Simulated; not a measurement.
ZnCu2SnS4, point defects

Consider an 8-atom supercell of ZnCu$_{2}$SnS$_{4}$ (space group I-4, No. 82; a = 5.468 Å, c = 10.935 Å) at its relaxed geometry.

One neutral defect a cell, atoms relaxed at fixed cell.

Level of theory: PBE, PAW, 420 eV (no spin-orbit coupling), earlier PAW set.

```json
[
 {"variant": "perfect supercell", "pressure": "0.0 GPa", "largest displacement of a host atom from its site in the perfect cell": "–"},
 {"variant": "Al on a Cu site, symmetric start", "pressure": "6.7 GPa", "largest displacement of a host atom from its site in the perfect cell": "0.23 Å"},
 {"variant": "Sn on a Cu site (antisite), symmetric start", "pressure": "16.1 GPa", "largest displacement of a host atom from its site in the perfect cell": "0.26 Å"},
 {"variant": "S on a Cu site (antisite), symmetric start", "pressure": "8.1 GPa", "largest displacement of a host atom from its site in the perfect cell": "0.24 Å"},
 {"variant": "Cu on a Sn site (antisite)", "pressure": "___", "largest displacement of a host atom from its site in the perfect cell": "___"},
 {"variant": "Cu on a Zn site (antisite)", "pressure": "-2.2 GPa", "largest displacement of a host atom from its site in the perfect cell": "0.04 Å"}
]
```

**Question.** Some entries are withheld; estimate them.

**Answer.** 
- Cu on a Sn site (antisite), pressure: -6.6 GPa
- Cu on a Sn site (antisite), largest displacement of a host atom from its site in the perfect cell: 0.13 Å

In so small a cell the defect repeats every few ångströms: this is an ordered compound, not a dilute defect. A case with no gap was solved on a k-mesh chosen for an insulator, which is coarse for it. Defects with a symmetric start kept the site's symmetry and may sit on a saddle; the others started slightly shaken. The final runs are not spin-polarised.
